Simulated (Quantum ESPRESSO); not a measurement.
Worked example: self-consistent single point of In (I4/mmm, 1 atom in the cell) in Quantum ESPRESSO.

Method of the run: PBE, GBRV 1.5 ultrasoft (PBE) pseudopotentials (plane waves; Quantum ESPRESSO).

```
CELL_PARAMETERS angstrom
      1.62973    -1.62973     2.49290
      1.62973     1.62973     2.49290
     -1.62973    -1.62973     2.49290
ATOMIC_POSITIONS crystal
  In 0.00000 0.00000 0.00000
```

Reference input (self-consistent single point, DFT, PBE, plane waves, GBRV 1.5 ultrasoft (PBE) pseudopotentials): ecutwfc = 40 Ry; ecutrho = 200 Ry; occupations = smearing; smearing = fd; degauss = 0.0099958 Ry; potentials = {In: in_pbe_v1.4.uspp.F.UPF}; K_POINTS = automatic 19 19 19 0 0 0; conv_thr = 1e-11 Ry. This run's input differs from it in these lines:

```diff
@@ -22,2 +22,3 @@
  conv_thr = 1.0e-11
+ tqr = .true.
 /
```

Log, with long lists cut:

```
     Self-consistent Calculation

     iteration #  1     ecut=    40.00 Ry     beta= 0.70

     total energy              =    -131.43507770 Ry
     estimated scf accuracy    <       4.25152517 Ry

     iteration #  2     ecut=    40.00 Ry     beta= 0.70

     total energy              =    -132.84071242 Ry
     estimated scf accuracy    <       2.38234285 Ry

     iteration #  3     ecut=    40.00 Ry     beta= 0.70

     total energy              =    -133.47651941 Ry
     estimated scf accuracy    <       0.00433001 Ry

   [... 5 blocks of this kind left out ...]

     iteration #  9     ecut=    40.00 Ry     beta= 0.70

     total energy              =    -133.47649445 Ry
     estimated scf accuracy    <          1.0E-10 Ry

     iteration # 10     ecut=    40.00 Ry     beta= 0.70
     End of self-consistent calculation

     Number of k-points >= 100: set verbosity='high' to print the bands.

     the Fermi energy is    10.0833 ev

!    total energy              =    -133.47649445 Ry
     estimated scf accuracy    <          5.7E-13 Ry
     smearing contrib. (-TS)   =      -0.00204308 Ry
     internal energy E=F+TS    =    -133.47445137 Ry

     convergence has been achieved in  10 iterations

     Forces acting on atoms (cartesian axes, Ry/au):

     atom    1 type  1   force =     0.00000000    0.00000000    0.00000000

     Total force =     0.000000     Total SCF correction =     0.000000

          total   stress  (Ry/bohr**3)                   (kbar)     P=      -17.53
  -0.00011482  -0.00000000  -0.00000000          -16.89       -0.00       -0.00
  -0.00000000  -0.00011482   0.00000000           -0.00      -16.89        0.00
  -0.00000000   0.00000000  -0.00012788           -0.00        0.00      -18.81

   JOB DONE.
```

The run converged in 10 iterations. Against the reference run the free energy stays essentially unchanged (within 1 meV/atom) and the pressure goes from 0.41 to -1.75 GPa. This shift is a numerical artefact, not a property of indium: `tqr` treats the augmentation charges in real space, and the code warned that their integrals on this grid were too different from the target values.

The starting cell comes from a database of computed structures (which also holds hypothetical and non-ambient phases and stackings), without a prior relaxation at this level.

Cost on one core of a shared machine: roughly 40 s.
